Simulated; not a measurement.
Starting geometry of a relaxation of a model of amorphous Si30C18N16, as a relaxation without the moments of this run left it. It is a model cell: composition and starting density were chosen by hand, and all elements were melted together.

```
C9N8Si15
1.0
    9.23948     0.00000     0.00000
    0.00000     9.23948     0.00000
    0.00000     0.00000     9.23948
Si C N
30 18 16
Cartesian
  5.65908   3.67430   3.92831
  1.06981   7.16843   4.75855
  3.91102   2.75347   7.38407
  7.77529   6.66482   6.06982
  2.95683   2.18680   4.16175
  4.86173   5.75090   7.00713
  1.45112   6.08045   2.11185
  4.24144   5.48550   1.05736
  7.10991   0.20358   1.17350
  9.10488   2.19229   8.53283
  9.21357   1.47504   3.38486
  3.05785   4.75564   3.68174
  0.42892   4.96830   6.99805
  8.94105   7.52978   8.90325
  5.50887   3.54375   0.70299
  4.05751   7.97492   8.34621
  8.21419   9.07762   6.13103
  2.19629   3.32087   0.68091
  2.40738   7.21788   6.83773
  6.25778   1.23898   7.91763
  5.47586   6.68803   3.83799
  6.42705   6.37585   0.80180
  7.90785   2.45087   5.64848
  1.61066   0.72245   8.59071
  7.06821   4.24267   7.88973
  4.99003   0.36488   5.87892
  4.14323   0.86936   0.99454
  8.50080   4.02737   1.56990
  8.85986   7.86304   2.50643
  8.28503   5.29167   3.99930
  4.11585   1.77619   2.63987
  8.56591   3.36514   7.15353
  0.04480   5.72841   5.38298
  5.08196   2.74359   2.41204
  7.54776   3.54328   4.11948
  2.69749   4.79264   1.68929
  7.81098   0.86009   8.80229
  4.14642   7.16458   6.11377
  8.51794   9.04279   7.96738
  0.47899   3.24741   0.58821
  7.06802   4.63031   0.53847
  1.94316   8.67817   0.63129
  5.63635   2.95996   8.11237
  2.26254   5.27577   7.19404
  3.42405   4.54363   7.18184
  4.83486   7.93546   5.11047
  1.05998   7.59243   1.04155
  3.10322   1.97185   8.95529
  5.01184   0.03534   7.66429
  6.53712   5.48047   6.73943
  2.20223   6.30354   3.68925
  7.59202   7.64178   0.95802
  3.38482   8.52757   0.69296
  8.18029   2.88758   2.92957
  3.89097   1.80412   5.73839
  5.25745   6.52680   2.07362
  8.79864   6.24638   7.81549
  4.73541   5.09932   4.19380
  8.93998   1.16931   5.08839
  7.16059   6.59983   4.19344
  6.70541   1.11745   6.16240
  4.96634   6.44711   8.82353
  9.08645   5.40392   2.44986
  8.30500   0.26966   2.49233
```

Level of theory: PBE, scalar-relativistic without spin-orbit coupling (plane waves to 420 eV, PAW). Sampling: the zone centre alone; Fermi-Dirac width 0.01 eV; collinear spin, started from moments on atoms (at the end a net moment of 0.0 μB, with unpaired spins of both signs, a broken-symmetry state; no other order was tried). The cell may change its volume, not its shape.

Cut-offs for bonds: Si-Si 2.60 Å, Si-C 2.19 Å, Si-N 2.20 Å, C-C 1.78 Å, C-N 1.76 Å, N-N 1.70 Å. Two cations that share two anions don't count as bonded, nor two that share one unless they lie closer than Si-Si 2.38 Å, Si-C 2.00 Å, C-C 1.63 Å.

Task: What does the relaxation do?

Result: The energy falls by 0 meV/atom in 9 steps, and the largest force component goes from 0.11 to 0.027 eV/Å. The calculation finished and met its thresholds. The volume changes by -0.1 %, to 787.9 Å³ (the energy change holds a step of up to some meV/atom where a fresh plane-wave basis is taken at the new cell). Stress components of up to 3.8 GPa stay. Mean coordination at these cut-offs (Si-Si bonds included): Si 3.73 to 3.80 (one Si-Si pair slips just inside the 2.60 Å cut-off, hardly a new bond), C 3.50 to 3.50, N 3.19 to 3.19.

Task: Which 6 atoms move most, and how (Å, apart from the cell's own change and a common shift)?

Result: 
| atom | dx | dy | dz |
|---|---|---|---|
| N55 | -0.07 | -0.06 | 0.05 |
| Si5 | 0.07 | 0.04 | 0.02 |
| Si18 | 0.00 | -0.03 | 0.05 |
| C38 | -0.01 | 0.00 | -0.05 |
| Si12 | 0.03 | 0.03 | 0.01 |
| Si1 | -0.02 | -0.02 | 0.03 |
